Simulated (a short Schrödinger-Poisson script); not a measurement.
System: MOS inversion layer, ZrO2 on p-type Si(100), at 300 K.

From the gate side: 7.5 nm ZrO2; 1100 nm Si, acceptors 1.4e17 cm⁻³.

Constants are typed, rounded textbook-type inputs, not results; the design itself was drawn at random and stands for no fabricated device. ZrO2: permittivity 25, conduction-band edge (eV) 1.45, gap (eV) 5.7, electron mass (mₑ) 0.3. Si: permittivity 11.7, conduction-band edge (eV) 0, gap (eV) 1.124, Nv at 300 K (cm⁻³) 3.1e19.

Channel valleys (confinement mass, in-plane density-of-states mass, number): Δ2 0.916, 0.19, 2; Δ4 0.19, 0.417, 4. At the gate the conduction-band edge of layer 1 lies 2.03 eV − eVg above the Fermi level of the channel; the field vanishes at the back. Gaps are held at their typed values at every temperature. Mesh 0.03 nm at interfaces.

Solved with a short Schrödinger-Poisson script written for these runs: 1D Poisson equation in equilibrium, electrons quantum, Hartree (BenDaniel-Duke, 12 states a valley, the channel's in-plane mass for all, wave functions ending at the dielectric), parabolic valleys, classical holes, full ionisation, no traps, pinning or gate leakage.

```tsv
Vg (V)	electrons (cm⁻²)	C (μF/cm²)	Δ2 E0 (meV from the Fermi level)	Δ4 E0 (meV from the Fermi level)
0.5	3.78e9	0.135	202.8	241.2
0.55	2.16e10	0.222	157.1	196.5
0.6	1.02e11	0.533	116.1	156.8
0.65	3.20e11	0.997	85.0	128.0
0.7	6.77e11	1.34	63.6	109.7
0.75	1.13e12	1.56	48.3	97.7
0.8	1.63e12	1.70	36.5	89.4
0.85	2.17e12	1.80	26.8	83.1
0.9	2.75e12	1.87	18.6	78.2
0.95	3.34e12	1.93	11.3	74.1
1	3.95e12	1.98	4.8	70.7
1.05	4.57e12	2.02	-1.2	67.8
1.1	5.21e12	2.05	-6.7	65.2
1.15	5.85e12	2.08	-11.9	62.9
1.2	6.50e12	2.10	-16.9	60.8
1.25	7.16e12	2.13	-21.6	58.9
1.3	7.83e12	2.14	-26.1	57.1
1.35	8.50e12	2.16	-30.5	55.4
```

Gate voltages with under 1e9 electrons/cm² are left out.

At Vg = 1.35 V the lowest Δ2 subband lies at -30.5 meV from the Fermi level. How many electrons does it hold, and what share of all?

The two-dimensional density of states is g m/(πħ²) = 1.59e11 cm⁻² meV⁻¹ (both spins), kT = 25.9 meV, so n = D kT ln(1 + exp(−E/kT)) = 5.94e12 cm⁻², 0.70 of the 8.50e12 cm⁻² in all.

Compare the slope of the sheet density between 1.25 and 1.35 V with the geometric capacitance of the layers between gate and channel.

q Δn/ΔV = 2.15 μF/cm²; ε0/Σ(t/ε) = 2.95 μF/cm². The ratio is 0.73: the channel acts as a further capacitance in series.
